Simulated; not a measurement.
Start of a relaxation of (AlN)6/(GaN)6 wurtzite (0001) superlattice on GaN +3.0%:

```yaml
crystal:
  lattice:
    - [3.31469, 0.00000, 0.00000]
    - [-1.65734, 2.87060, 0.00000]
    - [0.00000, 0.00000, 29.84249]
  atoms:
    - { symbol: Al, position: [0.33333, 0.66667, 0.00000] }
    - { symbol: N, position: [0.33333, 0.66667, 0.06065] }
    - { symbol: Al, position: [0.66667, 0.33333, 0.08066] }
    - { symbol: N, position: [0.66667, 0.33333, 0.14131] }
    - { symbol: Al, position: [0.33333, 0.66667, 0.16131] }
    - { symbol: N, position: [0.33333, 0.66667, 0.22196] }
    - { symbol: Al, position: [0.66667, 0.33333, 0.24197] }
    - { symbol: N, position: [0.66667, 0.33333, 0.30262] }
    - { symbol: Al, position: [0.33333, 0.66667, 0.32262] }
    - { symbol: N, position: [0.33333, 0.66667, 0.38327] }
    - { symbol: Al, position: [0.66667, 0.33333, 0.40328] }
    - { symbol: N, position: [0.66667, 0.33333, 0.46393] }
    - { symbol: Ga, position: [0.33333, 0.66667, 0.48526] }
    - { symbol: N, position: [0.33333, 0.66667, 0.54994] }
    - { symbol: Ga, position: [0.66667, 0.33333, 0.57127] }
    - { symbol: N, position: [0.66667, 0.33333, 0.63595] }
    - { symbol: Ga, position: [0.33333, 0.66667, 0.65728] }
    - { symbol: N, position: [0.33333, 0.66667, 0.72196] }
    - { symbol: Ga, position: [0.66667, 0.33333, 0.74329] }
    - { symbol: N, position: [0.66667, 0.33333, 0.80797] }
    - { symbol: Ga, position: [0.33333, 0.66667, 0.82931] }
    - { symbol: N, position: [0.33333, 0.66667, 0.89399] }
    - { symbol: Ga, position: [0.66667, 0.33333, 0.91532] }
    - { symbol: N, position: [0.66667, 0.33333, 0.98000] }
```

The numbers are results of PBE (plane waves to 420 eV, PAW), not measurements. Scalar-relativistic, without spin–orbit coupling. Its k-point mesh 9×9×1, Fermi–Dirac width 0.01 eV.

Held fixed: cell quantities a, b, angles; free forces relaxed under 0.02 eV/Å.

Question: What does it relax into, and how much energy is released?

Answer: The energy falls by 0.510 eV, and the end has space group P3m1, which the start had and the run cannot lower.

```yaml
crystal:
  lattice:
    - [3.31469, 0.00000, 0.00000]
    - [-1.65734, 2.87060, 0.00000]
    - [0.00000, 0.00000, 30.08457]
  atoms:
    - { symbol: Al, position: [0.33333, 0.66667, 0.99791] }
    - { symbol: N, position: [0.33333, 0.66667, 0.06143] }
    - { symbol: Al, position: [0.66667, 0.33333, 0.07872] }
    - { symbol: N, position: [0.66667, 0.33333, 0.14218] }
    - { symbol: Al, position: [0.33333, 0.66667, 0.15946] }
    - { symbol: N, position: [0.33333, 0.66667, 0.22292] }
    - { symbol: Al, position: [0.66667, 0.33333, 0.24021] }
    - { symbol: N, position: [0.66667, 0.33333, 0.30366] }
    - { symbol: Al, position: [0.33333, 0.66667, 0.32095] }
    - { symbol: N, position: [0.33333, 0.66667, 0.38440] }
    - { symbol: Al, position: [0.66667, 0.33333, 0.40170] }
    - { symbol: N, position: [0.66667, 0.33333, 0.46547] }
    - { symbol: Ga, position: [0.33333, 0.66667, 0.48524] }
    - { symbol: N, position: [0.33333, 0.66667, 0.55158] }
    - { symbol: Ga, position: [0.66667, 0.33333, 0.57105] }
    - { symbol: N, position: [0.66667, 0.33333, 0.63742] }
    - { symbol: Ga, position: [0.33333, 0.66667, 0.65689] }
    - { symbol: N, position: [0.33333, 0.66667, 0.72326] }
    - { symbol: Ga, position: [0.66667, 0.33333, 0.74273] }
    - { symbol: N, position: [0.66667, 0.33333, 0.80911] }
    - { symbol: Ga, position: [0.33333, 0.66667, 0.82856] }
    - { symbol: N, position: [0.33333, 0.66667, 0.89495] }
    - { symbol: Ga, position: [0.66667, 0.33333, 0.91448] }
    - { symbol: N, position: [0.66667, 0.33333, 0.98085] }
```
